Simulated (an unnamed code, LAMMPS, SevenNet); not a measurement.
# Ladder of methods for the elastic constant C33 of L1₀ (CuAu-type) TiAl

Reference value: 183 GPa (measured, 0 K, extrapolated to 0 K, Ti-56 at.% Al crystal; axes of the face-centred tetragonal cell; as tabulated in Qi et al. (2023), arXiv:2305.11825).

| level (code) | value (GPa) | cell (Å³/atom) | difference (%) |
|---|---|---|---|
| Lennard-Jones jacobson2022 (LAMMPS) | 412 | 17.17 | +125 |
| SevenNet-l3i5 | 148 | 16.22 | -19.1 |
| LDA (unnamed code) | 182 | 15.30 | -0.5 |
| BLYP (unnamed code) | 158 | 16.68 | -13.7 |
| PBE (unnamed code) | 171 | 16.23 | -6.6 |
| PBEsol (unnamed code) | 178 | 15.78 | -2.7 |
| revPBE (unnamed code) | 166 | 16.53 | -9.3 |
| RPBE (unnamed code) | 165 | 16.63 | -9.8 |
| PBE-D3(BJ) (unnamed code) | 183 | 15.54 | 0.0 |
| r²SCAN (unnamed code) | 185 | 16.06 | +1.1 |
| r²SCAN+rVV10 (unnamed code) | 188 | 15.97 | +2.7 |
| HSE06 (unnamed code) | 196 | 16.03 | +7.1 |

Leaving aside Lennard-Jones jacobson2022 (doubt noted below): Once the reference is moved by up to 5.0 % (a margin picked here for doubts on the reference and the settings, and for temperature and zero-point motion) and values within 1.7 % count as equal, the nearest can be PBE-D3(BJ) (0.0 %), LDA (-0.5 %), r²SCAN (+1.1 %), PBEsol (-2.7 %), r²SCAN+rVV10 (+2.7 %), PBE (-6.6 %) or HSE06 (+7.1 %). Farthest off among them: SevenNet-l3i5 (-19.1 %).

The reference isn't brought to a static lattice, while the calculations are for one, so the differences are not the levels' errors alone. The crystal itself was run without spin with LDA, BLYP, PBE, PBEsol, revPBE, RPBE, PBE-D3(BJ), r²SCAN, r²SCAN+rVV10, HSE06; a magnetic state was not tried in these runs. Lennard-Jones jacobson2022: the pair parameters belong to the elements and are mixed by rule. Lennard-Jones jacobson2022: pair potentials favour close packing, and L1₀ is an ordered, slightly distorted fcc lattice, which came out elastically stable here; its stiffness is still far off. PBE-D3(BJ): the dispersion coefficients are held fixed in the derivatives. HSE06: hybrids on metals are sensitive to the k mesh. HSE06: the run warned that the count of filled bands differs between k points. Each level is taken at its own relaxed cell. Cutoffs and k meshes differ between the levels. The unnamed code's density-functional and Hartree–Fock values are scalar-relativistic unless marked +SOC, with PAW data made under PBE.

Empirical potentials (Lennard-Jones jacobson2022) are fitted to chosen data: where that held the value shown, agreement is built in, and what lay outside the fit can be far off. Machine-learned potentials (SevenNet-l3i5) are trained on DFT data: a solid inside that data is no test of them.

Differences are worked out from the printed values.

The unnamed code is a first-principles code.
